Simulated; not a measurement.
Take FeP₂ (space group Pnnm, No. 58; a = 4.9189 Å, b = 5.5808 Å, c = 2.6847 Å; non-magnetic; a cell from a computed database, its experimental status unchecked) as the base. Axes: x, y, z lie along a, b, c of the conventional cell.

The values are results of Kohn–Sham DFT with the PBEsol functional, run with PAW and 420 eV plane waves, no SOC, not measurements.

Now apply this change: uniaxial strain ε_yy = −3.11 %, all other strain components held at zero; the atoms relax in the strained cell.

Q: Predict the stress tensor and what it implies for the stiffness.

A: Stress of the strained cell less that of the base (GPa, compression positive):
```
   3.89    0.00    0.00
   0.00   17.92    0.00
   0.00    0.00    1.24
```

Then −Δσ_ii/ε with ε = -0.0311 gives secant stiffness values (nonlinear terms included at this strain): C22 ≈ 576 GPa, C12 ≈ 125 GPa and C23 ≈ 40 GPa.

As a check, the harmonic strain energy −½ V₀ Δσ:ε is 21 meV/atom; the computed energy rise is 21 meV/atom.

Whether these cells are dynamically stable was not tested. Starting moments died away, wholly or in part, for the base; another magnetic solution may exist. The final runs are not spin-polarised.
